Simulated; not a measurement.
The parent structure is Zr in the hcp (Mg type) structure (space group P6_3/mmc, No. 194; a = 3.2308 Å, c = 5.1793 Å; relaxed with 0.1 eV smearing). Axes: x lies along a and z along c of the hexagonal cell.

Structures relaxed with plane-wave PAW DFT at the PBE level (unnamed code 420 eV), no spin-orbit coupling, earlier PAW set.

Base:

Simulated powder pattern, Cu Kα, λ = 1.54184 Å (kinematic, ideal powder, no thermal factors, no anomalous dispersion; the 10 strongest lines at most, above 2 %, up to 2θ = 90°):

```
2θ (°)  I/Imax (%)    hkl
------  ----------  -----
31.99           24  (100)
34.64           26  (002)
36.50          100  (101)
47.86           15  (102)
57.01           18  (110)
63.30           19  (103)
68.45           21  (112)
69.61           15  (201)
77.56          3.6  (202)
82.00          3.2  (104)
```

Perturbation: strain tensor (xx, yy, zz, yz, xz, xy) = (+0.56, +0.54, −1.52, +0.29, +0.16, −0.99) %; the atoms relax in the strained cell.

Where do the lines fall after the change?


Simulated powder pattern, Cu Kα, λ = 1.54184 Å (kinematic, ideal powder, no thermal factors, no anomalous dispersion; the 10 strongest lines at most, above 2 %, up to 2θ = 90°):

| 2θ (°) | d (Å) | I/Imax (%) | hkl |
|---|---|---|---|
| 31.53 | 2.837 | 20 | (1 -1 0) |
| 31.82 | 2.813 | 23 | (010) |
| 32.09 | 2.789 | 26 | (100) |
| 35.19 | 2.550 | 69 | (002) |
| 36.23 | 2.479 | 100 | (1 -1 1) |
| 36.39 | 2.469 | 47 | (011) |
| 36.58 | 2.457 | 46 | (0 1 -1) |
| 36.63 | 2.453 | 44 | (101) |
| 36.82 | 2.441 | 43 | (1 0 -1) |
| 63.82 | 1.458 | 19 | (1 -1 3) |

The indices refer to the base's conventional cell; one index is shown for lines that coincide. The space group is now P-1 (No. 2).

Stability against distortions was not tested. All final runs are without spin polarisation.
